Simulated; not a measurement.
Start from AlAs in the wurtzite structure (space group P6_3mc, No. 186; a = 4.003 Å, c = 6.581 Å; a model cell, its experimental status unchecked).

The values are results of PBEsol (plane waves to 420 eV, PAW, no spin-orbit coupling), not measurements.

Base values:

Volume per atom: 22.84 Å³
Valence-band top at Γ: 0.00, 0.00, -0.13 eV
Band gap: 1.64 eV
Gap character: indirect, Γ → L–M (20 % along)

Perturbation: a hydrostatic pressure of 30 GPa.

### Question
Estimate the effect on the volume per atom, electron mass, valence-band top at Γ, band gap and gap character.

### Answer
The volume per atom falls by 5.03 Å³ to 17.81 Å³; the electron mass amounts to 0.24 mₑ along c, 0.40 mₑ across (at K); the valence-band top at Γ (three highest levels, from the VBM) becomes 0.00, 0.00, -0.31 eV (base: 0.00, 0.00, -0.13 eV); the band gap decreases by 0.343 eV, from 1.64 eV to 1.29 eV; the gap character goes from indirect, Γ → L–M (20 % along) to indirect, Γ → K.

Load acts through the strain it causes; cell and atoms are relaxed under it. Masses are band curvatures over ±0.01 Å⁻¹ around the edge. No phonon test of stability was made. No other phases were tried under pressure. This is not the structure that AlAs has at room temperature and ambient pressure.

The program is an electronic-structure code.
